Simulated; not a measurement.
The starting structures come from a database of crystals and need not be the phases stable at ambient conditions.

Consider the following.

```xyz
5
Lattice="4.0077 0.0000 0.0000 0.0000 5.6677 0.0000 0.0000 2.8339 2.7488" Properties=species:S:1:pos:R:3 pbc="T T T"
Ba     2.0038     2.8339     0.0000
Ti     0.0000     0.0000     0.0000
O      0.0000     4.2508     1.3744
O      0.0000     1.4169     1.3744
O      2.0038     0.0000     0.0000
```

The cell is strained (lengths along the current scaled by 0.97, ions clamped); by r2SCAN it stands under a pressure of 3.9 GPa.

Transport runs along the normal of the first two printed cell vectors.

The gap is the functional's own, uncorrected, and κ follows it; spin-orbit coupling is left out. Mid-gap means the computed energy nearest the middle.

Q: Estimate the band gap and the smallest decay constant κ at mid-gap that r2SCAN run with an electronic-structure code returns for this system.

A: Gap 2.12 eV on a 8×12×12 mesh; κ = 0.237 1/Å, at the zone centre.
